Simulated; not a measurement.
Start from MgO in the rock salt structure (space group Fm-3m, No. 225; a = 4.254 Å).

Calculations: Kohn–Sham DFT with the PBE functional, run with PAW and 420 eV plane waves, no spin polarisation, no spin-orbit coupling, earlier PAW set.

Carriers are added at fixed cell with a uniform background; the Fermi–Dirac width is that of 300 K.

One change was made to it. Results:

The gap character is still direct at Γ; the gap between the host's bands increases by 0.25 eV, from 4.46 eV to 4.71 eV; the Fermi level relative to the doped band's edge (positive inside the band; to 0.05 eV) comes out as +0.20 eV.

Task: What was done to the base?
A) holes 2.0×10^22 cm⁻³
B) electrons 2.0×10^22 cm⁻³
C) holes 7.0×10^21 cm⁻³
D) electrons 1.0×10^21 cm⁻³

Result: C, holes 7.0×10^21 cm⁻³. For comparison, the gap between the host's bands in the other runs: electrons 1.0×10^21 cm⁻³ gives 4.44 eV; electrons 2.0×10^22 cm⁻³ gives 4.05 eV; holes 2.0×10^22 cm⁻³ gives 5.19 eV.

Charged cell with a jellium background: band edges are those of the host's band count, energies are not comparable with the neutral cell, and many-body gap narrowing is missing. Gaps are Kohn–Sham eigenvalue differences; semilocal functionals usually give less than the measured gap. Stability against distortions was not tested, nor was magnetism, which holes in the O 2p bands can bring about.
